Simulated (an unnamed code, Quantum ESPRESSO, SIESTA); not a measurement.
**Lu2AlCo3 (R-3m, 6 atoms in the cell) computed with different codes at matched settings**

Self-consistent single point.

```yaml
crystal:
  lattice:
    - [2.59551, 1.49852, 3.79453]
    - [-2.59551, 1.49852, 3.79453]
    - [0.00000, -2.99704, 3.79453]
  atoms:
    - { symbol: Lu, position: [0.37115, 0.37115, 0.37115] }
    - { symbol: Lu, position: [0.62885, 0.62885, 0.62885] }
    - { symbol: Al, position: [0.00000, 0.00000, 0.00000] }
    - { symbol: Co, position: [0.50000, 0.00000, 0.00000] }
    - { symbol: Co, position: [0.00000, 0.50000, 0.00000] }
    - { symbol: Co, position: [0.00000, 0.00000, 0.50000] }
```

All programs got the same cell, k-point mesh and kind of occupations (in the unnamed code's words: kpoints.mp_grid.grid = 6 6 6; scf.occupations.method = fermi_dirac; scf.occupations.width = 0.0073 Ry); potentials, basis and cutoffs are each program's usual ones.

| code | model | pressure (GPa) | largest force (eV/Å) | k-points | cutoff |
|---|---|---|---|---|---|
| SIESTA | GGA PBEsol, numerical atomic orbitals DZP, PseudoDojo PBEsol standard norm-conserving potentials (rewritten from UPF to PSML) | -2.64 | 0.005 | 132 | grid 300 Ry |
| unnamed code | PBEsol, PAW files made with PBE | -0.63 | 0.135 | 32 | default |
| Quantum ESPRESSO | PBEsol, PSlibrary ultrasoft (PBE) pseudopotentials | -1.91 | 0.090 | 32 | 50 Ry |

The spread over the programs that give each value: pressure within 2.01 GPa; largest force within 0.130 eV/Å.

The starting cell comes from a database of computed structures (which also holds hypothetical and non-ambient phases and stackings), without a prior relaxation at this level. Its lattice was rescaled by a random factor within 2.5 % of one. On the unnamed code's run: Spin-orbit coupling is off. Spin polarisation is off.

Task: Why do the programs differ, and what cannot be compared?

Result: Differences of this kind can come from the potentials, where these differ, and from what each basis and cutoff leave unconverged. The valence holds different numbers of electrons (SIESTA 104, the unnamed code 104, Quantum ESPRESSO 52). The zero of total energies and Fermi levels follows the potentials and each program's conventions, so they are not compared here. SIESTA uses small atom-centred bases, whose incompleteness enters pressures, forces and empty levels differently from a plane-wave cutoff. The unnamed code's pressure is given at a fixed set of plane waves, as the other plane-wave codes print theirs; with its correction for the finite basis it is -0.54 GPa. The unnamed code's smearing width was typed in Ry to four decimals, so it matches the others to a few per cent. The programs reduce the same mesh by symmetry to different extents, which changes the work and not the result. In the pressure, SIESTA (by 1.37) lies more than 1 GPa from the median of the plane-wave programs. In the force vectors, SIESTA (by 0.118) lies more than 0.08 eV/Å from the median of the plane-wave programs.

Left out of this page: ABINIT (failed or unconverged); FLEUR (not drawn, or without a comparable value).

Keys are those of the unnamed code.
